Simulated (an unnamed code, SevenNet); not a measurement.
For corundum In2O3 (high-pressure phase), the machine-learned potential SevenNet-0 (trained on PBE and PBE+U data) gives:

```
Quantity                           Value
------------------------------  --------
equilibrium lattice constant a   5.580 Å
lattice parameter c             14.783 Å
```

### Question
What does r²SCAN (unnamed code, plane waves, PAW) give for the same quantities?

### Answer

- lattice constant a: 5.509 Å (decreases by 1.3 %)
- lattice parameter c: 14.564 Å (drops by 1.5 %)

Changes are worked out from the printed values.

Unless a cell is named, each level is at its own relaxed cell (SevenNet-0 13.29, r²SCAN 12.76 Å³/atom).

The unnamed code's density-functional and Hartree–Fock values are scalar-relativistic unless marked +SOC, with PAW data made under PBE.
